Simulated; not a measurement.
A zone-centre phonon calculation of Nb6AlGe (Pm-3, 8 atoms in the cell) with the program.

Method: LDA (PW92), PAW files made with PBE (plane waves).

```yaml
crystal:
  lattice:
    - [5.21768, 0.00000, 0.00000]
    - [0.00000, 5.21768, 0.00000]
    - [0.00000, 0.00000, 5.21768]
  atoms:
    - { symbol: Al, position: [0.50000, 0.50000, 0.50000] }
    - { symbol: Nb, position: [0.00000, 0.50000, 0.74995] }
    - { symbol: Nb, position: [0.00000, 0.50000, 0.25005] }
    - { symbol: Nb, position: [0.74995, 0.00000, 0.50000] }
    - { symbol: Nb, position: [0.25005, 0.00000, 0.50000] }
    - { symbol: Nb, position: [0.50000, 0.74995, 0.00000] }
    - { symbol: Nb, position: [0.50000, 0.25005, 0.00000] }
    - { symbol: Ge, position: [0.00000, 0.00000, 0.00000] }
```

Reference input (self-consistent single point, DFT, LDA (PW92), plane waves, PAW files made with PBE): kpoints.mp_grid.grid = 5 5 5; hamiltonian.xc = lda; hamiltonian.pseudopotentials = {kind: paw} (the program's default PAW files); scf.occupations.method = fermi_dirac; scf.occupations.width = 0.1 eV. This run's input differs from it in these lines:

```diff
@@ -21,6 +21,4 @@
   occupations: { method: fermi_dirac, width: 0.1 }
-output:
-  forces: true
-  eigenvalues: true
-  stress: true
+phonons:
+  method: dfpt
```

Output (repeated stretches shortened):

```
SCF iter   1: F=—  HF=-31389.896947 eV  |F-HF|=—  |Δ(HF+E_count)|=         —  Δρ=7.42e-2  dr2=1.06e1  ethr=3.10e-3  ⟨swp⟩=6.4  Hψ=6132  notcnv=0
all-band conjugate gradients solve this SCF's bands
preconditioner: auto → Kerker (q_TF=auto, 2.551 Å⁻¹)
SCF iter   2: F=—  HF=-31387.283870 eV  |F-HF|=—  |Δ(HF+E_count)|=    2.61e0  Δρ=4.29e-2  dr2=3.41e0  ethr=3.10e-3  ⟨swp⟩=2.5  Hψ=2732  notcnv=0  defer=5
   [... lines left out ...]
SCF iter   8: F=—  HF=-31386.154118 eV  |F-HF|=—  |Δ(HF+E_count)|=   1.88e-6  Δρ=4.35e-6  dr2=3.90e-8  ethr=1.30e-9  ⟨swp⟩=2.0  Hψ=2068  notcnv=0
SCF iter   9: F=—  HF=-31386.154118 eV  |F-HF|=—  |Δ(HF+E_count)|=   2.38e-8  Δρ=1.11e-6  dr2=1.88e-9  ethr=4.10e-11  ⟨swp⟩=2.0  Hψ=2202  notcnv=0
SCF iter  10: F=—  HF=-31386.154118 eV  |F-HF|=—  |Δ(HF+E_count)|=  5.86e-10  Δρ=2.90e-7  dr2=1.44e-10  ethr=1.98e-12  ⟨swp⟩=2.0  Hψ=2159  notcnv=0
SCF iter  11: F=-31386.154118 eV  HF=-31386.154118 eV  |F-HF|=7.28e-12  |Δ(HF+E_count)|=  9.09e-11  Δρ=5.20e-8  dr2=2.96e-12  ethr=1.00e-12  ⟨swp⟩=6.2  Hψ=7074  notcnv=0
SCF 1 converged in 11 iterations: F = -31386.154118 eV  dr2 = 2.96e-12
DFPT response loops at Γ: preconditioner auto → Kerker (q_TF=auto, 2.551 Å⁻¹) (partly filled bands, converged f_vac=0.000) …
phonon interpolation: 6 periodic images of 6 blocks of the force constants (a block to an ordered pair of atoms and a translation) lie up to 1.04e-3 Å farther …
Free energy (F): -31386.154118 eV
Internal energy: -31385.791712 eV  (E = F + TS)
E sigma→0 (E₀):  -31385.972915 eV
Entropy (-TS):   -0.362406 eV (-45.301 meV/atom)
Fermi energy:    15.617115 eV
   [... lines left out ...]
  ASR residual per site (eV/Å²): 2.86e-6 3.39e-4 3.39e-4 3.39e-4 3.39e-4 3.39e-4 3.39e-4 5.94e-6
  Γ frequencies (cm⁻¹): -59.76 -59.76 -59.76 0.00 0.00 0.00 61.91 61.91 61.91 101.20 101.20 101.20 134.18 134.18 134.18 156.18 159.15 159.15 163.09 163.09 163.09 263.55 263.55 263.55
  non-analytic LO–TO correction: not included (Born effective charges unavailable; polar crystals: no LO–TO splitting at Γ)
```

The run converged in 11 iterations. 

Summary of the result:
```
Quantity                                                                                                                                                          Value
--------------------------------------------------------  -------------------------------------------------------------------------------------------------------------
Free energy E − TS (on the zero of these files)                                                                                                          -31386.1541 eV
Fermi level (on the code's own zero)                                                                                                                           15.62 eV
Zone-centre frequencies (cm⁻¹; negative means imaginary)  -60, -60, -60, 0, 0, 0, 62, 62, 62, 101, 101, 101, 134, 134, 134, 156, 159, 159, 163, 163, 163, 264, 264, 264
```

The starting cell comes from a database of computed structures (which also holds hypothetical and non-ambient phases and stackings), without a prior relaxation at this level. Its lattice was rescaled by a random factor within 2.5 % of one, and at this level the cell is stretched (pressure about −12 GPa). The imaginary modes belong to this stretched cell on a 5 × 5 × 5 k-mesh, whose convergence wasn't tested; they don't show that the relaxed crystal is unstable. Spin polarisation is off.

Cost on one core of a shared machine: roughly 3 min.

Keys are those of the program.
